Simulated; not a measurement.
Abridged output:

```
Relaxation: its limit of steps is 50 (relax.max_steps)
Pseudopotential: Tl, paw, valence charge 13
Crystal: 2 atoms, lattice volume = 58.543 Å³
Basis set: ecut = 420 eV, 1129 PW (Γ), exchange–correlation on 48×48×80 points (8 copies of the dense FFT grid, shifted against one another)
Bands: 17, of which v1, the nominal top of the filled ones, is band 13 counted from 1 (12 counted from 0)
Symmetry: 24 space group operations
k-points: 240 of 3971
Functional: x = pbesol(κ = 0.804, μ = 0.12345679012345678), c = pbesol(β = 0.046)
SCF iter   1: F=—  HF=-22591.367561 eV  |F-HF|=—  |Δ(HF+E_count)|=         —  Δρ=2.62e-3  dr2=4.54e-3  ethr=1.77e-3  ⟨swp⟩=5.9  Hψ=20033  notcnv=0
SCF iter   2: F=—  HF=-22591.364243 eV  |F-HF|=—  |Δ(HF+E_count)|=   3.32e-3  Δρ=1.04e-3  dr2=8.59e-4  ethr=1.75e-5  ⟨swp⟩=2.5  Hψ=9076  notcnv=0
SCF 1 converged in 6 iterations: F = -22591.363922 eV  dr2 = 1.13e-8
relax step   1: F+E_penalty+E_count = -22591.36392224 eV  Δ(F+E_penalty+E_count) = +0.000e0 eV  max|allowed force component| = 2.660e-17 eV/Å  Δτ_max = 0.0000 Å  P = -0.675 GPa  Ω = 58.543 Å³  fix = [a, b, gamma]  reactions: a -0.831, b -0.831 GPa  (6 SCF iters, dr2 threshold 1.00e-7 eV, accepted)
[... steps on the carried basis left out ...]
relax step   3: F+E_penalty+E_count = -22591.36439213 eV  Δ(F+E_penalty+E_count) = -7.271e-5 eV  max|allowed force component| = 3.585e-17 eV/Å  Δτ_max = 0.0000 Å  P = -0.456 GPa  Ω = 58.204 Å³  energy of the carried Pulay correction = +8.433e-5 eV  fix = [a, b, gamma]  reactions: a -0.686, b -0.686 GPa  (4 SCF iters, dr2 threshold 3.88e-8 eV, accepted)
Crystal: 2 atoms, lattice volume = 58.204 Å³
SCF iter   1: F=—  HF=-22591.364312 eV  |F-HF|=—  |Δ(HF+E_count)|=         —  Δρ=1.10e-5  dr2=1.49e-8  ethr=1.72e-8  ⟨swp⟩=3.0  Hψ=31922  notcnv=0
SCF iter   2: F=—  HF=-22591.364309 eV  |F-HF|=—  |Δ(HF+E_count)|=   3.50e-6  Δρ=5.64e-6  dr2=3.29e-9  ethr=5.74e-11  ⟨swp⟩=2.3  Hψ=7137  notcnv=0
SCF 4 converged in 5 iterations: F = -22591.364309 eV  dr2 = 7.64e-13
SCF converged after 5 iterations
Free energy (F): -22591.364309 eV
Internal energy: -22591.337101 eV  (E = F + TS)
E sigma→0 (E₀):  -22591.350705 eV
Entropy (-TS):   -0.027208 eV (-13.604 meV/atom)
Fermi energy:    9.972301 eV
--- Forces (eV/Å), atoms counted from 1 ---
  atom   1  Tl    -0.00000000     0.00000000     0.00000000
  atom   2  Tl     0.00000000    -0.00000000     0.00000000
--- Stress (GPa, compression-positive) ---
       -0.685768       0.000000       0.000000
        0.000000      -0.685768       0.000000
        0.000000       0.000000       0.003176
  P = ⅓ Tr σ = -0.4561 GPa (-4.561 kbar)
--- Relaxed structure (3 steps of the walk, 3 accepted, 1 SCFs on fresh bases) ---
  cell:  # Å, volume = 58.2043 Å³
    - [3.5282013447135, -2.8867502084274565e-11, 0.0]
    - [1.76410067238175, 3.055511994173875, 0.0]
    - [0.0, 0.0, 5.399055123866593]
  atoms:
    - { symbol: Tl, position: [0.6666666666666665, 0.6666666666666666, 0.7499999999999999] }
    - { symbol: Tl, position: [0.33333333333333326, 0.3333333333333333, 0.25] }
```

Problem. What was computed, and what are the main results?

Solution. Tl, 2 atoms in the cell, with PBEsol/PAW, no spin-orbit coupling. The last SCF converged to F = -22591.364309 eV, or -11295.6822 eV per atom, at a pressure of -0.46 GPa. The total energy compares only with runs of the same code, potentials and settings.

The cells carry an imposed strain or load. No phonon test of stability was made. The cell was made from Tl in the hcp (Mg type) structure (space group P6_3/mmc, No. 194) by this change: biaxial strain +1.50 %, plane normal [001], relaxed out of plane.

Keys are those of the program.
